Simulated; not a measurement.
Data:

```xyz
6
Lattice="4.7930 0.0172 0.0374 0.0172 4.8431 -0.0038 0.0252 -0.0026 3.0996" Properties=species:S:1:pos:R:3 pbc="T T T"
Sn     0.0000     0.0000     0.0000
Sn     2.4177     2.4289     1.5666
O      1.4529     1.4939     0.0177
O      3.8604     0.9446     1.5884
O      0.9750     3.9131     1.5448
O      3.3573     3.3664     0.0160
```

No spin polarisation.

Level of theory: PBEsol, no SOC. Settings: 7×7×10 k-points, 0.05 eV Fermi–Dirac smearing.

Q: Estimate the valence-band top at Γ (three highest levels, from the VBM).

A: 0.00, -0.82, -0.88 eV.

Q: Predict the band gap.

A: 1.21 eV.

The cells carry an imposed strain or load. No phonon test of stability was made. The cell was made from SnO2 in the rutile structure (space group P4_2/mnm, No. 136) by this change: strain tensor (xx, yy, zz, yz, xz, xy) = (+0.50, +1.55, −3.50, −0.08, +0.79, +0.36) %.
